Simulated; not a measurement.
Where the default PAW files enter, the runs use the earlier of the program's two default sets.

Crystal: MgSe (F-43m, zinc blende, not sure to be the ambient phase, 2 atoms a cell, 26.2 Å³ an atom); both levels run on this one cell.

Complex bands along the normal of (111) by the program (plane waves, PAW, no spin-orbit coupling). r2SCAN gives a gap of 3.36 eV and a slowest mid-gap decay of 0.211 1/Å.

Question: What does PBE give on the same cell, and what does that do to the current through 2 nm?

Answer: Gap 2.67 eV, κ = 0.1795 1/Å. The mid-gap transmission through 2 nm changes by exp(2 × 20 × (0.2113 − 0.1795)) = a factor of 3.6 against r2SCAN.

The program is a quantum-chemistry and plane-wave code.
